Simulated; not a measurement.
AlP under load (space group I-4m2), PBEsol with spin-orbit coupling, rigid bands. Condition of this run: uniaxial stress zz = -2 GPa (compression positive) (the target of the relaxation). Band gap 1.35 eV, N_c = 1.14e19 cm⁻³ and N_v = 2.92e19 cm⁻³ at 300 K, conductivity masses along y (a = (0.00, 2.71, 2.80) Å; b = (2.71, 0.00, 2.80) Å; c = (2.71, 2.71, 0.00) Å) of 0.393 mₑ (electrons) and 0.518 mₑ (holes). Take k_BT = 0.02585 eV.

Q: A film of it is 3 nm thick, with its normal along the direction named. Estimate the confinement energies in an infinite well.

A: ħ²π²/(2m t²) = 0.376 eV·nm²/(m/mₑ × t²) gives 106 meV for electrons and 80.7 meV for holes, so the gap would widen to about 1.54 eV. Finite barriers and nonparabolic bands lower this, and with several valleys or bands the heaviest mass along the normal sets the lowest level, not this average.

Q: Find the intrinsic carrier density and the intrinsic Fermi level.

A: n_i = √(N_c N_v) exp(−E_g/2k_BT) = 1.82e19 × exp(−26.11) = 8.3e7 cm⁻³. The level lies (k_BT/2) ln(N_v/N_c) = 12 meV from mid-gap (positive towards the conduction band). Each 0.1 eV added to the gap lowers n_i by a factor of 6.9.

Q: What built-in voltage has an abrupt junction with N_A = 1e17 and N_D = 1e17 cm⁻³, all dopants ionised?

A: V_bi = E_g/e − (k_BT/e) ln(N_c N_v/(N_A N_D)) = 1.35 − 0.02585 × 10.41 = 1.08 V, for the computed gap.

Rigid bands with the computed gap; masses take one relaxation time for all states.
